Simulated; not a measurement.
**Hypothetical P4_2/nmc SnO2, response to strain**

Base system: SnO₂ (space group P4_2/nmc, No. 137; a = 3.5578 Å, c = 5.4027 Å; a hypothetical phase, not in the database extracts checked). Axes: x, y, z lie along a, b, c of the conventional cell.

Strains are applied to the cell and any free atomic positions relax; under biaxial strain the out-of-plane vector relaxes too.

Levels (PAW): PBEsol (420 eV, spin-orbit coupling left out); r2SCAN (500 eV, no spin-orbit coupling); HSE06 (420 eV, scalar-relativistic without spin-orbit coupling).

Band gaps by level, all at the geometries relaxed with PBEsol:

| case | PBEsol | r2SCAN | HSE06 |
|---|---|---|---|
| base | 0.93 eV | 1.57 eV | 2.47 eV |
| biaxial strain +3.14 %, plane normal [001], relaxed out of plane | 0.55 eV | … | 1.93 eV |
| biaxial strain +3.20 %, plane normal [001], relaxed out of plane | 0.53 eV | 1.07 eV | … |
| strain tensor (xx, yy, zz, yz, xz, xy) = (−2.38, +1.04, −0.69, −1.17, −0.39, −0.15) % | 1.03 eV | 1.72 eV | … |

Some entries are withheld; estimate them.


- biaxial strain +3.14 %, plane normal [001], relaxed out of plane, r2SCAN: 1.09 eV
- biaxial strain +3.20 %, plane normal [001], relaxed out of plane, HSE06: 1.91 eV
- strain tensor (xx, yy, zz, yz, xz, xy) = (−2.38, +1.04, −0.69, −1.17, −0.39, −0.15) %, HSE06: 2.63 eV

Single points use the geometry relaxed with PBEsol. HSE06 was sampled on its mesh, a few special points and the semilocal edge points, so its gap is an upper bound. Stability against distortions was not tested. No dispersion term is included in the PBEsol runs.
